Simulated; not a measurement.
**Effect of uniaxial strain ε_yy = −4.99 % on WSe2**

Start from WSe2 in the 2H-MoS2 type structure (space group P6_3/mmc, No. 194; a = 3.279 Å, c = 12.786 Å; layered, stacked along the Cartesian z axis). Axes: x lies along a and z along c of the hexagonal cell.

Now apply this change: the cell is compressed by 4.99 % along y with no lateral relaxation, atoms relaxed at fixed cell.

Method: Kohn–Sham DFT with the PBE-D3(BJ) functional, run with PAW and 420 eV plane waves, spin-orbit coupling left out, earlier PAW set. k-mesh 12×12×3 (Γ-centred); smearing 0.05 eV (Fermi–Dirac).

```json
[
 {"quantity": "volume per atom", "base": "19.84 Å³", "changed": "18.85 Å³", "shift": "-0.99 Å³"},
 {"quantity": "shortest interatomic distance", "base": "4.788 bohr", "changed": "4.724 bohr", "shift": "-0.0647 bohr"},
 {"quantity": "energy relative to the base (free energy F)", "base": "0 meV/atom", "changed": "+35 meV/atom", "shift": "+35 meV/atom"},
 {"quantity": "pressure (mean of the normal stresses, compression positive)", "base": "0.00 GPa", "changed": "5.03 GPa", "shift": "+5.03 GPa"},
 {"quantity": "band gap", "base": "0.87 eV", "changed": "0.89 eV", "shift": "+0.02 eV"},
 {"quantity": "gap character", "base": "–", "changed": "indirect, Σ₀–Γ (6 % along) → k = (0.167, 0.167, 0) in the run's primitive reciprocal basis", "shift": "–"},
 {"quantity": "smallest direct gap", "base": "1.57 eV", "changed": "1.52 eV", "shift": "-0.05 eV"},
 {"quantity": "largest internal atomic displacement", "base": "–", "changed": "0.039 Å", "shift": "–"},
 {"quantity": "stress (xx, yy, zz, yz, xz, xy; compression positive)", "base": "–", "changed": "(2.28, 12.02, 0.78, 0.00, 0.00, 0.00) GPa", "shift": "–"}
]
```

Final structure:

```
WSe2
1.0
    3.27899     0.00000     0.00000
   -1.63949     2.69799     0.00000
    0.00000     0.00000    12.78582
W Se
2 4
Direct
  0.33426   0.66853   0.25000
  0.66574   0.33147   0.75000
  0.32840   0.65679   0.61601
  0.67160   0.34321   0.11601
  0.67160   0.34321   0.38399
  0.32840   0.65679   0.88399
```

Cost of the whole job for the changed cell (relaxation, final SCF and bands): about 3.0 core-minutes (a rough figure).

With W present, leaving out spin-orbit coupling can change the band edges. Whether these cells are dynamically stable was not tested. Labels are those of the standard path for the cell's own space group.
